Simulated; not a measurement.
**KMgF3 under a change: uniaxial strain ε_zz = −2.40 %**

The parent structure is KMgF3 in the cubic perovskite structure (space group Pm-3m, No. 221; a = 4.054 Å). Axes: x, y, z lie along the cube axes.

One thing is altered: the cell is compressed by 2.40 % along z with no lateral relaxation, atoms relaxed at fixed cell.

Method: PBE, spin-orbit coupling left out. k-mesh 8×8×8 (Γ-centred); smearing 0.05 eV (Fermi–Dirac).

| quantity | base | changed | shift |
|---|---|---|---|
| volume per atom | 13.33 Å³ | 13.01 Å³ | -0.32 Å³ |
| shortest interatomic distance | 2.027 Å | 1.978 Å | -0.049 Å |
| energy relative to the base (free energy F) | 0 meV/atom | +3.2 meV/atom | +3.2 meV/atom |
| pressure (mean of the normal stresses, compression positive) | 0.1 kbar | 17.7 kbar | +17.6 kbar |
| band gap | 6.96 eV | 7.13 eV | +0.17 eV |
| gap character | – | indirect, A → Γ | – |
| smallest direct gap | 7.28 eV | 7.45 eV | +0.17 eV |
| electron mass | 0.52 mₑ (at Γ) | 0.52 mₑ (at Γ) | – |
| stress (xx, yy, zz, yz, xz, xy; compression positive) | – | (1.00, 1.00, 3.32, 0.00, 0.00, 0.00) GPa | – |

Masses are band curvatures over ±0.01 Å⁻¹ around the edge. Whether these cells are dynamically stable was not tested. k-point labels follow each cell's own Brillouin zone.
